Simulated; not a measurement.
An input (PBE, PAW, cutoff 420 eV, without spin-orbit coupling):

Input:
```yaml
crystal:
  lattice:
    - [0.0075830491, 2.6148445225, 2.6148445225]
    - [2.6148445225, 0.0075830491, 2.6148445225]
    - [2.6224275716, 2.6224275716, 0]
  atoms:
    - { symbol: Mg, position: [0, 0, 0] }
    - { symbol: S, position: [0.5, 0.5, 0.5] }
basis: { ecutwfc: 420, ecutrho_ratio: 4, xc_grid: 2, fft_grid_basis: typed }
kpoints: { mp_grid: { grid: [11, 11, 11] } }
hamiltonian:
  xc: pbe
  dispersion: none
  pseudopotentials: { kind: paw }
scf: { occupations: { method: fermi_dirac, width: 0.05 }, convergence: { dr2_threshold: 0.0000000002 } }
relax: { f_tol: 0.005, max_steps: 50 }
output: { forces: true, stress: true }
checkpoint: { write: state.ck, write_every: 1000 }
```

Q: Which symmetry and how many k-points will the program report, and about how many plane waves at Γ?

A: Space group Immm (ITA 71) with 8 operations, k-points 216 of 1331, and 721 plane waves at Γ.

The cells carry an imposed strain or load. No phonon test of stability was made. The cell was made from MgS in the rock salt structure (space group Fm-3m, No. 225) by this change: tensor shear ε_xy = +0.29 %.
